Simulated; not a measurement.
**W: energy against strain**

W (bcc, Im-3m, 16.136 Å³/atom at rest) under an equal strain ε in the (001) plane with the normal axis free, as in a coherent film. PBE in a plane-wave DFT program (PAW, default set), 420 eV, 29×29×29 Γ-centred mesh, Fermi-Dirac smearing 0.10 eV; ions are relaxed within the symmetry of each cell.

Here s stands for strain and y for E less E0.

```
strain (%)  E less E0 (meV/atom)
----------  --------------------
-3.00                          ?
-1.50                      12.78
-1.00                       5.62
-0.50                       1.39
0.00                        0.00
0.50                        1.39
1.00                        5.49
1.50                       12.22
```

Q: Using a parabola, estimate the missing y at s = -3.00 from the other rows, showing the fit.

A: Least squares gives y = 0.000 - 0.1386·s + 5.5552·s². Residuals (row less fit): 0.073, -0.074, -0.068, 0.000, 0.070, 0.073, -0.071; standard error 0.088 (degrees of freedom: 4). Twice the quadratic coefficient over the volume, 2 × 5.5552 meV × 10⁴ × 0.1602 / 16.136 Å³, is twice the biaxial elastic modulus of this plane = 1103 ± 8 GPa. At the withheld row, y = 0.000 - 0.1386 × (-3.0) + 5.5552 × (-3.0)² = 50.413 meV/atom. The calculation gives 52.45 meV/atom, 2.037 meV/atom above the prediction (3.9 % of the range of y in the table). The row lies outside the fitted rows, so this is an extrapolation. From the scatter of the fitted rows alone, a prediction at this place has a standard error of 0.336 meV/atom, so the miss is 6.1 times that.

One order more, fitted to all 13 runs of the series, follows each within 0.01, so the miss is the next term of a smooth law. In a metal these values are sensitive to mesh and smearing; energies are taken to zero smearing, stresses follow the free energy. Rows are the converged runs of the series near zero and its far end; series whose fitted rows scatter by over a few per cent of the range, as at a crossing or softening among them, aren't shown in this form. Most that stay on the fit to the last digits aren't either.
